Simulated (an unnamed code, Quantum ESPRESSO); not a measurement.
A Quantum ESPRESSO input for a self-consistent single point of Be (P6_3/mmc, 2 atoms in the cell) (DFT, PBE, plane waves, PseudoDojo standard norm-conserving (PBE) pseudopotentials):

```fortran
&CONTROL
 calculation = 'scf'
 outdir = './out'
 pseudo_dir = './'
 tprnfor = .true.
 tstress = .true.
/
&SYSTEM
 ibrav = 0
 nat = 2
 ntyp = 1
 ecutwfc = 90
 occupations = 'smearing'
 smearing = 'fd'
 degauss = 0.0036749
/
&ELECTRONS
 conv_thr = 1.0d-8
 mixing_beta = 0.7
/
ATOMIC_SPECIES
Be     9.0122  Be.upf
ATOMIC_POSITIONS {angstrom}
Be    0.00000000    1.26681207    2.59701600
Be    1.09709144    0.63340604    0.86567200
K_POINTS {automatic}
13 13 8  0 0 0
CELL_PARAMETERS {bohr}
   4.14640470     0.00000000     0.00000000
  -2.07320235     3.59089180     0.00000000
   0.00000000     0.00000000     6.54353197
```

Problem. Translate this input to the unnamed code.

Solution. This is the input that was run; spellings and numerical settings could be chosen otherwise.

Unnamed-code input:
```yaml
crystal:
  lattice:
    - [2.19418300, 0.00000000, 0.00000000]
    - [-1.09709100, 1.90021800, 0.00000000]
    - [0.00000000, 0.00000000, 3.46268800]
  atoms:
    - { symbol: Be, position_ang: [-0.00000076, 1.26681263, 2.59701600] }
    - { symbol: Be, position_ang: [1.09709276, 0.63340537, 0.86567200] }
basis:
  ecutwfc: 420.0 eV
kpoints:
  mp_grid: { grid: [13, 13, 8] }
hamiltonian:
  xc: pbe
  pseudopotentials: { paw: { folder: ./paw }, kind: paw }
scf:
  occupations: { method: fermi_dirac, width: 0.05 eV }
output:
  forces: true
  eigenvalues: true
  stress: true
```

Basis, cutoffs, solver keys and any potentials are the target program's own. This input uses DFT, PBE, plane waves, PAW files. Both were run: pressure 14.38 GPa in Quantum ESPRESSO and 13.03 in the unnamed code. The unnamed code's pressure is the one without its finite-basis correction.

On the unnamed code: the starting cell comes from a database of computed structures (which also holds hypothetical and non-ambient phases and stackings), without a prior relaxation at this level. Its lattice was rescaled by a random factor within 2.5 % of one. For this run, on top of that: lattice scaled by 0.98. With a pressure of about 13 GPa the cell is away from its equilibrium volume at this level.

On Quantum ESPRESSO: the starting cell comes from a database of computed structures (which also holds hypothetical and non-ambient phases and stackings), without a prior relaxation at this level. Its lattice was rescaled by a random factor within 2.5 % of one. For this run, on top of that: lattice scaled by 0.98. With a pressure of about 14 GPa the cell is away from its equilibrium volume at this level.
